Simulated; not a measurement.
Consider ZrN in the rock salt structure (space group Fm-3m, No. 225; a = 4.587 Å; relaxed with 0.1 eV smearing). Axes: x, y, z lie along the cube axes.

Method: r2SCAN, PAW, 500 eV (no spin-orbit coupling), earlier PAW set.

Strains are applied to the cell and any free atomic positions relax; under biaxial strain the out-of-plane vector relaxes too.

One change was made to it. Results:

```tsv
quantity	base	after
volume per atom	12.06 Å³	12.29 Å³
energy relative to the base (free energy F)	0 meV/atom	+6.1 meV/atom
```

Name the change that was made.
A) tensor shear ε_xz = −1.80 %
B) uniaxial strain ε_zz = +5.96 %
C) biaxial strain +1.17 %, plane normal [001], relaxed out of plane

C, biaxial strain +1.17 %, plane normal [001], relaxed out of plane. For comparison, the volume per atom in the other runs: uniaxial strain ε_zz = +5.96 % gives 12.78 Å³; tensor shear ε_xz = −1.80 % gives 12.06 Å³.

No phonon test of stability was made. All final runs are without spin polarisation. An odd electron count without spin: ZrN.
